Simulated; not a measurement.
ZrSi (model structure, started from the NbAs type, I4₁md, No. 109, 4 atoms in the cell): enthalpy of formation by level of theory

No measured value is used here.

```
level (code)         value (eV/atom)
-------------------  ---------------
PBE                       …
PBEsol               -0.390
PBE-D3(BJ)           -0.386
```

Question: Some entries are withheld; supply them.

Answer: 
- PBE, value (eV/atom): -0.358

Each level is taken at its own relaxed cell. The program's density-functional and Hartree–Fock values are scalar-relativistic unless marked +SOC, with PAW data made under PBE.

A model structure was made by putting elements into a prototype or built by hand; it is no filed structure, need not be a known phase, and can be a saddle point held by its symmetry.
